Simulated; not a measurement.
## What a tighter setting buys: basis.ecutwfc, Cd (P1, 4 atoms in the cell)

```xyz
4
Lattice="3.1422 0.0000 0.0000 -1.5711 2.7212 0.0000 0.0000 0.0000 10.1100" Properties=species:S:1:pos:R:3 pbc="T T T"
Cd    -0.0201    -0.0078    -0.0412
Cd     0.0218    -0.0106     5.0677
Cd    -0.0155     1.8627     2.5293
Cd     1.5849     0.8768     7.6092
```

Computed with PBE, harder PAW files (source: dft) (plane waves).

Base settings: basis.ecutwfc = 520 eV; kpoints.mp_grid.grid = 11 11 3; hamiltonian.xc = pbe; hamiltonian.pseudopotentials = {kind: paw, source: dft}; scf.occupations.method = fermi_dirac; scf.occupations.width = 0.136 eV.

Misses are taken against the tightest run, 1040 eV, which need not be fully converged itself. The energy is the free energy per atom.

The count of work is k-points × plane waves × bands × iterations; it is no time, and leaves out set-up, grids and terms that scale otherwise. Core times come from one kind of shared machine and are given to one figure; runs under 30 s give none.

The program's pressure holds its estimate of the finite-basis (Pulay) stress, which hides part of the cutoff error; the uncorrected pressure shows it.

The starting cell was generated: these elements placed on a structure prototype, without a prior relaxation; it need not be a known phase or ordering of this composition. Its atoms were displaced at random from the sites of space group no. 194. The program's pressure includes its estimate of the finite-basis (Pulay) stress.

```
basis.ecutwfc  energy less reference (meV/atom)  pressure less reference (GPa)  largest difference in the force on any atom (eV/Å)  uncorrected pressure less reference (GPa)  count of work / reference  core time / reference (rough)
-------------  --------------------------------  -----------------------------  --------------------------------------------------  -----------------------------------------  -------------------------  -----------------------------
210 eV                                 50293.63                          11.69                                               0.045                                   -1453.62                       0.10                              –
260 eV                                 11845.70                          -4.56                                               0.074                                    -458.07                       0.13                              –
310 eV                                  2491.35                          -0.65                                               0.022                                    -126.58                       0.19                            0.2
365 eV                                   346.96                           0.07                                               0.003                                     -24.36                       0.21                            0.3
415 eV                                    40.26                          -0.03                                               0.001                                      -3.98                       0.25                            0.3
470 eV                                     2.03                           0.00                                               0.000                                      -0.25                       0.30                            0.3
520 eV                                     0.64                           0.00                                               0.000                                       0.00                       0.35                            0.4
600 eV                                     0.41                           0.00                                               0.000                                       0.00                       0.44                            0.5
675 eV                                     0.37                           0.00                                               0.000                                       0.00                       0.53                            0.5
780 eV                                     0.18                           0.00                                               0.000                                       0.00                       0.65                            0.7
910 eV                                     0.11                           0.00                                               0.000                                       0.00                       0.82                            0.9
1040 eV                                    0.00                           0.00                                               0.000                                       0.00                        1.0                              1
```

Coarsest setting among those run that, with all tighter ones, holds the energy within 10 meV/atom of the reference: 470 eV, off by 2.0 meV/atom; it needs 0.30 of the reference's count of work and about 0.3 of the reference's time.

Coarsest setting among those run that, with all tighter ones, holds the energy within 0.5 meV/atom of the reference: 600 eV, off by 0.41 meV/atom; its saving against the reference is no more than about a factor of 2 in time.

The step from 365 eV to 910 eV: it takes the miss in the energy from 350 to 0.11 meV/atom, for 3.9 times the count of work and roughly 3 times the time.

Keys are those of the program.
